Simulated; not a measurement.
Levels about the gap of amorphous Ge48N64 (112 atoms in a cell of 1489 Å³, 4.89 g/cm³; zone centre alone, so wide bands show as single levels with stretches between that a denser mesh fills), at the geometry that PBE relaxed, where it gives 0.0 GPa on a denser mesh. The participation number counts the atoms over which a state spreads; weights are charges in smoothed Voronoi cells. The levels come from a single point, so bond lengths are those of that geometry. Method of the levels: PBE, scalar-relativistic without spin-orbit coupling. Sampling: the zone centre alone; Fermi-Dirac width 0.02 eV; no spin polarisation.

The cell was made by melting and quenching with the CHGNet potential and then relaxed with DFT. N atoms were pushed apart under 1.9 Å during the dynamics, to hinder bonds among them. The hot cell started wider than the set density and was brought back towards it in steps. It is the lowest in DFT energy of 4 quenches. It is a model cell: composition and starting density were chosen by hand, and all elements were melted together. No dispersion term was used. Its density started from a set value of 4.88 and ended at 4.89 g/cm³. The simulated quench (nominally 230 K/ps over its main leg) is rapid and tends to freeze in more defects than a deposited or slowly cooled glass has. Values belong to this one cell and scatter from quench to quench. Volume and shape were free in the relaxation. On a 2×2×2 Γ-centred mesh force components of up to 0.15 eV/Å stay, since the relaxation ran on the zone centre alone.

| E - E(highest filled), eV | filling | participation number | largest on | weight N | weight Ge |
|---|---|---|---|---|---|
| -0.52 | filled | 37.4 | N, 3 neighbours | 0.76 | 0.24 |
| -0.38 | filled | 30.4 | Ge, 3 neighbours | 0.75 | 0.25 |
| -0.37 | filled | 23.1 | N, 3 neighbours | 0.79 | 0.21 |
| -0.24 | filled | 11.7 | N, 3 neighbours | 0.83 | 0.17 |
| -0.17 | filled | 20.6 | N, 3 neighbours | 0.75 | 0.25 |
| -0.15 | filled | 16.5 | N, 3 neighbours | 0.73 | 0.27 |
| 0.00 | filled | 26.7 | Ge, 3 neighbours | 0.72 | 0.28 |
| 0.61 | empty | 25.2 | Ge, 4 neighbours | 0.55 | 0.45 |
| 0.64 | empty | 15.1 | Ge, 4 neighbours | 0.52 | 0.48 |
| 1.05 | empty | 62.1 | N, 3 neighbours | 0.59 | 0.41 |
| 1.37 | empty | 9.2 | N, 2 neighbours | 0.73 | 0.27 |
| 1.45 | empty | 17.1 | N, 2 neighbours | 0.66 | 0.34 |
| 1.63 | empty | 45.6 | Ge, 3 neighbours | 0.51 | 0.49 |
| 1.78 | empty | 33.6 | Ge, 4 neighbours | 0.57 | 0.43 |

Most localised among these is the empty level at +1.37 eV, on a N atom, which has 2 neighbours (N 1.20 Å, Ge 2.09 Å).
